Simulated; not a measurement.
Consider Cs in the bcc (W type) structure (space group Im-3m, No. 229; relaxed with 0.1 eV smearing).

```yaml
crystal:
  lattice:
    - [-3.08062, 3.08062, 3.08062]
    - [3.08062, -3.08062, 3.08062]
    - [3.08062, 3.08062, -3.08062]
  atoms:
    - { symbol: Cs, position: [0.00000, 0.00000, 0.00000] }
```

Cartesian axes are those of the cell as printed.

Computed with PBE (plane waves to 420 eV, PAW, no spin-orbit coupling).

It is then changed as follows: a pure shear with ε_xy = ε_yx = 0.0143, atoms relaxed at fixed cell.

What happens to the stress?

The stress (xx, yy, zz, yz, xz, xy; compression positive) is (0.0, 0.0, 0.0, 0.0, 0.0, 0.0) GPa.

Estimate the effect on the energy relative to the base.

The energy rises by 0.4 meV/atom.

The cells carry an imposed strain or load. Whether these cells are dynamically stable was not tested. All final runs are without spin polarisation.

The program is a first-principles code.
